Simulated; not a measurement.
The parent structure is GaN in the zinc blende structure (space group F-43m, No. 216; a = 4.549 Å). Axes: x, y, z lie along the cube axes.

Calculations: PBE, scalar-relativistic without spin-orbit coupling.

Strains are applied to the cell and any free atomic positions relax; under biaxial strain the out-of-plane vector relaxes too.

One change was made to it. Results:

| quantity | base | after |
|---|---|---|
| valence-band top at Γ (three highest levels, from the VBM) | 0.00, 0.00, 0.00 eV | 0.00, 0.00, -0.09 eV |
| band gap | 1.54 eV | 1.39 eV |
| energy relative to the base (free energy F) | 0 meV/atom | +3.4 meV/atom |
| electron mass | 0.14 mₑ (at Γ) | 0.13 mₑ (at Γ) |

Problem. What was done to the base?
A) uniaxial strain ε_xx = +1.91 %
B) biaxial strain −1.06 %, plane normal [001], relaxed out of plane
C) uniaxial strain ε_xx = +0.53 %

Solution. A, uniaxial strain ε_xx = +1.91 %. For comparison, the band gap in the other runs: uniaxial strain ε_xx = +0.53 % gives 1.50 eV; biaxial strain −1.06 %, plane normal [001], relaxed out of plane gives 1.57 eV.

Effective masses come from finite differences of ±0.01 Å⁻¹. No phonon test of stability was made. This is not the structure that GaN has at room temperature and ambient pressure.
